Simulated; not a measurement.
# Quick settings and what they miss: MgB₂ (P1, 3 atoms in the cell)

Self-consistent single point.

```
CELL_PARAMETERS angstrom
      3.06276     0.00000     0.00000
     -1.53138     2.65243     0.00000
      0.00000     0.00000     3.52087
ATOMIC_POSITIONS crystal
  Mg 0.00104 0.99035 0.00140
  B  0.66764 0.33953 0.49481
  B  0.33132 0.67011 0.50379
```

Method: PBEsol, PAW files made with PBE (plane waves).

Base settings: basis.ecutwfc = 420 eV; kpoints.mp_grid.grid = 16 16 12; hamiltonian.xc = pbesol; hamiltonian.pseudopotentials = {kind: paw} (the program's default PAW files); scf.occupations.method = methfessel_paxton; scf.occupations.width = 0.2 eV.

Tight run (finer mesh or higher cutoff; not a proven limit): basis.ecutwfc: 420 eV → 590 eV; kpoints.mp_grid.grid: 16 16 12 → 22 22 17; scf.convergence.dr2_threshold: default (1e-07 eV) → 1e-09 eV. It gave Fermi level (on the code's own zero) 9.26 eV; pressure -0.57 GPa; largest force (vector length) 0.354 eV/Å.

Quick runs, as changes from the base:
- A: the base itself
- B: basis.ecutwfc: 420 eV → 250 eV; kpoints.mp_grid.grid: 16 16 12 → 3 3 3
- C: kpoints.mp_grid.grid: 16 16 12 → 4 4 4; hamiltonian.xc: pbesol → lda; scf.occupations.width: 0.2 eV → 0.5 eV [LDA (PW92)]
- D: basis.ecutwfc: 420 eV → 295 eV; kpoints.mp_grid.grid: 16 16 12 → 4 4 4; hamiltonian.xc: pbesol → lda; scf.convergence.dr2_threshold: default (1e-07 eV) → 0.0001 eV [LDA (PW92)]
- E: basis.ecutwfc: 420 eV → 250 eV; kpoints.mp_grid.grid: 16 16 12 → 1 1 1; scf.occupations.method: methfessel_paxton → gaussian; scf.occupations.width: 0.2 eV → 0.5 eV
- F: basis.ecutwfc: 420 eV → 210 eV; kpoints.mp_grid.grid: 16 16 12 → 2 2 2; scf.occupations.method: methfessel_paxton → fermi_dirac; scf.occupations.width: 0.2 eV → 0.272 eV; kpoints.mp_grid.shift: default → 0.5 0.5 0.5; scf.convergence.dr2_threshold: default (1e-07 eV) → 0.0001 eV

Energies are extrapolated to zero smearing width, which holds to low order in the width alone.

Dashes: energy of C, D, another energy zero.

† marks runs with another functional, U, potentials or spin treatment: their distance from the tight run is not a convergence error alone.

The count of work is k-points × plane waves × bands × iterations; it is no time. 

Pressures in the table are the program's without its Pulay estimate, at a fixed set of plane waves; the tight run's value above holds the estimate.

The starting cell comes from a database of computed structures (which also holds hypothetical and non-ambient phases and stackings), without a prior relaxation at this level. Its atoms were displaced at random from the sites of space group no. 191.

```tsv
run	energy less tight (meV/atom)	pressure less tight (GPa)	largest miss in a force vector (eV/Å)	count of work / tight
A	0.6	-0.09	0.003	0.17
B	243.9	-17.90	0.282	0.00057
C†	–	-5.22	0.027	0.0047
D†	–	-10.51	0.021	0.0021
E	3866.9	8.60	0.350	6.8e-5
F	461.4	-57.66	0.148	0.00013
```

Among the runs at the tight run's level, the energy misses run from 0.6 to 3866.9 meV/atom.

Keys are those of the program.
